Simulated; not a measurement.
The reference is InSb in the zinc blende structure (space group F-43m, No. 216; a = 6.450 Å). Axes: x, y, z lie along the cube axes.

Method: LDA, no spin-orbit coupling.

Before the change:

```
Quantity            Value
---------------  --------
Volume per atom  33.54 Å³
```

Perturbation: biaxial strain +1.25 %, plane normal [111], relaxed out of plane (Cartesian); in-plane vectors clamped, the third vector and the atoms free.

What happens to the valley order, volume per atom and energy relative to the base?

The valley order (the lowest conduction-band minima on the path, energy above the VBM, named in the base's zone) comes out as Γ 0.04 eV; L along [111] 0.18 eV; L along [1-1-1] 0.39 eV; a point along [001], about 0.8 Å⁻¹ from Γ 1.07 eV; the volume per atom increases by 0.58 Å³ to 34.12 Å³; the energy increases by 3.1 meV/atom.

LDA inverts the bands of InSb at Γ: the s-like level, the conduction-band minimum in real InSb, falls below the p-like valence top, and the unstrained crystal has no gap. The Γ minimum listed here is therefore a p-like level split off by the strain, not the real s-like valley. Leaving out spin-orbit coupling also changes the band edges. Stability against distortions was not tested. The final runs are not spin-polarised.
